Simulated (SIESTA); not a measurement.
SIESTA is run on CsCu2I3 (Cmcm, 12 atoms in the cell), and the run fails. The aim is a self-consistent single point with DFT, GGA PBEsol, numerical atomic orbitals DZP, PseudoDojo PBEsol standard norm-conserving potentials (rewritten from UPF to PSML).

Cell that was meant: a = 8.8104 Å, b = 8.8104 Å, c = 6.1730 Å, α = 90.00°, β = 90.00°, γ = 105.61°.

Part of the input:

```
NumberOfAtoms                12
NumberOfSpecies              3
%block ChemicalSpeciesLabel
  1 56 Cs
  2 29 Cu
  3 53 I
%endblock ChemicalSpeciesLabel
```

Output (repeated stretches shortened):

```
reinit: Reading from file input.fdf

reinit: System Name: CsCu2I3
reinit: System Label: CsCu2I3

Species number:   1 Atomic number:   56 Label: Cs

Vna: chval, zval:   10.00000   9.00000
You might have an extra low-lying basis orbital
Total charge in occupied basis states different from valence charge

Stopping Program from Node:    0
Stopping Program from Node:    0
```

Problem. Read the log: what does the program object to, and what is the fix?

Solution. The program objects that the occupied basis states of Cs hold 10 electrons, while its potential has a valence charge of 9. The fault is an atomic number that does not match the species' potential: 56 is barium, with two 6s electrons instead of one. To fix it, correct the number. The program stopped before any SCF iteration.

An input that runs soundly differs in these lines (not the only fix; some lines may just follow from the change or write a value another way):
```diff
-  1 56 Cs
+  1 55 Cs
```

With that input, the run converged in 14 iterations: free energy E − TS -24008.3229 eV; top of the valence band (on the code's own zero) -4.39 eV; gap on the k-point mesh 1.97 eV; pressure -1.96 GPa; largest force (vector length) 0.342 eV/Å (DFT, GGA PBEsol, numerical atomic orbitals DZP, PseudoDojo PBEsol standard norm-conserving potentials (rewritten from UPF to PSML)).

On the sound input: the starting cell comes from a database of computed structures (which also holds hypothetical and non-ambient phases and stackings), without a prior relaxation at this level. Its lattice was rescaled by a random factor within 2.5 % of one. Spin-orbit coupling is off. Values carry the incompleteness of an atom-centred basis. The basis of the alkali or alkaline-earth atoms may lack their empty d shell, which can raise the gap.
